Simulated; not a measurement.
**4 layers of GaS, started at antiparallel, shifted by (1/3,2/3) (facing S atop S, which symmetry holds and which is mostly a maximum against sliding)**

The numbers are results of PBE+D3(BJ) (plane waves to 420 eV, PAW), not measurements. Spin–orbit coupling is left out; PBE gaps are too small against experiment. Its k-point mesh 9×9×1, Fermi–Dirac width 0.01 eV. A dipole correction is on.

| Item | Result |
|---|---|
| gap between facing atomic planes | 3.68, 3.67, 3.68 Å |
| step of the vacuum level across the stack (top less bottom) | 0.00 eV |
| PBE gap over the mesh and listed points off it | 2.04 eV, indirect (lowest direct gap 2.11 eV) |
| valence and conduction edges under the vacuum level of the lower face | 5.90 and 3.86 eV |

```yaml
crystal:
  lattice:
    - [3.59134, 0.00000, 0.00000]
    - [-1.79567, 3.11019, 0.00000]
    - [0.00000, 0.00000, 45.86000]
  atoms:
    - { symbol: S, position: [0.66667, 0.33333, 0.17788] }
    - { symbol: Ga, position: [0.33333, 0.66667, 0.20169] }
    - { symbol: Ga, position: [0.33333, 0.66667, 0.25511] }
    - { symbol: S, position: [0.66667, 0.33333, 0.27889] }
    - { symbol: S, position: [0.66667, 0.33333, 0.35903] }
    - { symbol: Ga, position: [0.00000, 0.00000, 0.38279] }
    - { symbol: Ga, position: [0.00000, 0.00000, 0.43618] }
    - { symbol: S, position: [0.66667, 0.33333, 0.45994] }
    - { symbol: S, position: [0.66667, 0.33333, 0.54006] }
    - { symbol: Ga, position: [0.33333, 0.66667, 0.56382] }
    - { symbol: Ga, position: [0.33333, 0.66667, 0.61721] }
    - { symbol: S, position: [0.66667, 0.33333, 0.64097] }
    - { symbol: S, position: [0.66667, 0.33333, 0.72111] }
    - { symbol: Ga, position: [0.00000, 0.00000, 0.74489] }
    - { symbol: Ga, position: [0.00000, 0.00000, 0.79831] }
    - { symbol: S, position: [0.66667, 0.33333, 0.82212] }
```
